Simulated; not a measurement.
A structure of (Hf,Y)(O,F)O alloy cell HfYFO3 (polar orthorhombic (Pca2_1) start) off equilibrium:

```
CELL_PARAMETERS angstrom
      0.01881     5.24148     5.29105
      0.00379    -5.24141     5.29100
      5.45082    -5.23362     0.01171
ATOMIC_POSITIONS crystal
  Hf 0.26264 0.97388 0.02002
  Y  0.76950 0.45940 0.02117
  Hf 0.20294 0.52669 0.97214
  Y  0.72411 0.01439 0.97563
  Hf 0.73156 0.98158 0.48098
  Y  0.25665 0.50091 0.46534
  Y  0.74801 0.48199 0.53399
  Hf 0.23079 0.01150 0.51467
  O  0.42240 0.96604 0.40898
  F  0.89844 0.52024 0.32945
  F  0.23475 0.66162 0.65119
  O  0.73817 0.14139 0.62835
  F  0.52264 0.33701 0.12396
  O  0.07220 0.85992 0.14685
  O  0.12498 0.29571 0.86909
  F  0.56542 0.77829 0.87279
  O  0.85996 0.65129 0.74412
  O  0.33328 0.13664 0.71828
  O  0.89364 0.08881 0.29386
  O  0.39338 0.58723 0.23576
  O  0.12163 0.87042 0.77367
  O  0.61014 0.37828 0.76029
  O  0.60085 0.88052 0.22697
  O  0.13392 0.34824 0.23244
```

The numbers are results of PBE (plane waves to 420 eV, PAW), not measurements. No spin–orbit coupling. Its k-point mesh 4×4×4, Fermi–Dirac width 0.01 eV.

### Question
What forces act on the atoms (eV/Å, in the order given), and what is the pressure?

### Answer
| atom | Fx | Fy | Fz |
|---|---|---|---|
| Hf1 | 0.013 | -0.074 | -0.050 |
| Y2 | 0.002 | 0.225 | -0.027 |
| Hf3 | 0.118 | 0.093 | -0.188 |
| Y4 | -0.014 | 0.047 | 0.146 |
| Hf5 | 0.151 | -0.032 | -0.008 |
| Y6 | -0.113 | 0.212 | -0.080 |
| Y7 | 0.113 | 0.045 | -0.229 |
| Hf8 | -0.068 | -0.006 | 0.047 |
| O9 | -0.158 | 0.115 | -0.009 |
| F10 | -0.066 | -0.012 | -0.001 |
| F11 | -0.085 | 0.200 | -0.013 |
| O12 | 0.109 | -0.243 | 0.228 |
| F13 | -0.014 | 0.000 | 0.159 |
| O14 | 0.098 | -0.098 | -0.350 |
| O15 | -0.196 | -0.174 | 0.031 |
| F16 | 0.165 | 0.063 | 0.007 |
| O17 | 0.106 | -0.030 | -0.211 |
| O18 | -0.081 | -0.050 | 0.157 |
| O19 | -0.251 | -0.031 | 0.144 |
| O20 | 0.324 | -0.126 | 0.117 |
| O21 | -0.043 | -0.102 | -0.047 |
| O22 | 0.046 | -0.015 | 0.097 |
| O23 | -0.023 | 0.258 | 0.080 |
| O24 | -0.134 | -0.265 | -0.001 |

Pressure: 0.86 GPa.
